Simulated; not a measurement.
fcc Pt (0 0 1) on cubic LaAlO3 (0 0 1) (film strained to the substrate, faces as cut)

A periodic stack without vacuum, fcc Pt (0 0 1) on cubic LaAlO3 (0 0 1) (film strained to the substrate, faces as cut): substrate slab La3Al4O11, film Pt12, surface cells [[0, 1], [-1, 0]] and [[0, -1], [2, 1]], film strained by -4.0 and -4.0 %, faces AlO/AlO and Pt/Pt as cut (like faces can put a slab off its formula).

The start was prepared with a machine-learned potential, and the result is one local minimum, with the in-plane cell held and forces under 0.04 eV/Å; the film can end far from its bulk form.

Level of theory: PBE (plane waves to 420 eV, PAW). No spin–orbit coupling; the runs are not spin-polarised; PBE gaps are too small against experiment. Its k-point mesh 8×8×1, Fermi–Dirac width 0.05 eV.

```
Quantity                                                                                    Value
--------------------------------------------------------------------------------  ---------------
interface area                                                                            14.5 Å²
period                                                                                    26.27 Å
gaps between the outermost planes at the two interfaces                           2.23 and 2.23 Å
Al–Pt contacts across the interfaces within 1.22 times the sum of covalent radii   8, mean 2.94 Å
O–Pt contacts across the interfaces within 1.22 times the sum of covalent radii    4, mean 2.24 Å
```

```
CELL_PARAMETERS angstrom
      3.80716     0.00000     0.20228
      0.00000     3.81235     0.00000
      2.43812    -1.90618    26.43730
ATOMIC_POSITIONS crystal
  La 0.06468 0.05823 0.11646
  Al 0.63482 0.52342 0.04683
  O  0.13428 0.52352 0.04703
  O  0.63541 0.02354 0.04708
  O  0.56383 0.55870 0.11740
  La 0.91806 0.13121 0.26241
  Al 0.49067 0.59505 0.19010
  O  0.99116 0.59484 0.18968
  O  0.49111 0.09485 0.18970
  O  0.41799 0.63117 0.26233
  La 0.77119 0.20420 0.40839
  Al 0.34535 0.66733 0.33465
  O  0.84505 0.66746 0.33491
  O  0.34505 0.16745 0.33489
  O  0.27219 0.70363 0.40725
  Al 0.20116 0.73896 0.47790
  O  0.70189 0.73877 0.47755
  O  0.20069 0.23875 0.47749
  Pt 0.03185 0.82142 0.64291
  Pt 0.53191 0.32137 0.64281
  Pt 0.59808 0.78117 0.56272
  Pt 0.09807 0.28130 0.56298
  Pt 0.87835 0.90120 0.80239
  Pt 0.37848 0.40111 0.80222
  Pt 0.45672 0.86125 0.72252
  Pt 0.95682 0.36118 0.72236
  Pt 0.73582 0.98105 0.96178
  Pt 0.23580 0.48116 0.96200
  Pt 0.30291 0.94100 0.88194
  Pt 0.80300 0.44094 0.88182
```
